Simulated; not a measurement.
Start of a relaxation of (Al,Ge)(As,Ge) alloy cell AlAsGe2 (zinc blende start), prepared with a machine-learned potential:

```xyz
16
Lattice="0.0041 5.7522 5.7522 5.7522 0.0041 5.7522 5.7522 5.7522 0.0041" Properties=species:S:1:pos:R:3 pbc="T T T"
Al    -0.0085    -0.0085    -0.0082
Ge     2.8817     2.8817     0.0077
Ge     2.8293     0.0047     2.8787
Al     5.7437     2.8700     2.8696
Ge     0.0047     2.8293     2.8787
Al     2.8700     5.7437     2.8696
Al     2.8665     2.8665     5.7406
Ge     5.7569     5.7569     5.7075
Ge     1.4512     1.4512     1.4447
Ge     4.3062     4.3062     1.4321
As     4.3377     1.4562     4.3303
Ge     7.2035     4.3229     4.3294
As     1.4562     4.3377     4.3303
Ge     4.3229     7.2035     4.3294
As     4.3125     4.3125     7.1866
As     7.2084     7.2084     7.2158
```

Level of theory: PBE (plane waves to 420 eV, PAW). Spin–orbit coupling is left out. Its k-point mesh 4×4×4, Fermi–Dirac width 0.01 eV.

Held fixed: nothing of the cell; free forces relaxed under 0.03 eV/Å.

### Question
What does it relax into, and how much energy is released?

### Answer
The energy falls by 0.311 eV, and the end has space group R3m, which the start had and the run cannot lower.

```xyz
16
Lattice="0.0062 5.7774 5.7774 5.7774 0.0062 5.7774 5.7774 5.7774 0.0062" Properties=species:S:1:pos:R:3 pbc="T T T"
Al    -0.0452    -0.0452     0.0068
Ge     2.9635     2.9635     0.0779
Ge     2.8218     0.0459     2.9315
Al     5.7322     2.8986     2.8466
Ge     0.0459     2.8218     2.9315
Al     2.8986     5.7322     2.8466
Al     2.8697     2.8697     5.7553
Ge     5.8233     5.8233     5.7137
Ge     1.4582     1.4582     1.3499
Ge     4.3627     4.3627     1.4771
As     4.3575     1.4485     4.3341
Ge     7.2356     4.2417     4.3500
As     1.4485     4.3575     4.3341
Ge     4.2417     7.2356     4.3500
As     4.3651     4.3651     7.2507
As     7.2259     7.2259     7.2493
```
